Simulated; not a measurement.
A calculation on a polymorph of Li2O2 (P6₃/mmc, No. 194; start mp-558312) with all Li on one 4f site, not the known Li2O2 of the same space group, which has Li on 2a and 2c, returned lattice constant a 3.218 Å, lattice parameter c 7.607 Å, equilibrium volume per atom 8.53 Å³/atom.

Question: Which level of theory produced these numbers?
A. PBEsol
B. PBE
C. LDA
D. PBE-D3(BJ)

Answer: C, LDA

The others give: PBE 3.309 Å, 7.907 Å, 9.37 Å³/atom; PBE-D3(BJ) 3.259 Å, 7.782 Å, 8.95 Å³/atom; PBEsol 3.278 Å, 7.775 Å, 9.04 Å³/atom.

Unless a cell is named, each level is at its own relaxed cell (LDA 8.53, PBE 9.37, PBE-D3(BJ) 8.95, PBEsol 9.04 Å³/atom).

Caveats: the relaxation could not lower the start's symmetry, so the cell can be a saddle point above a distorted one (PBE, PBE-D3(BJ), PBEsol, LDA). The program's density-functional and Hartree–Fock values are scalar-relativistic unless marked +SOC, with PAW data made under PBE.

A start named mp-… is a Materials Project structure, which can be a computed phase never made.
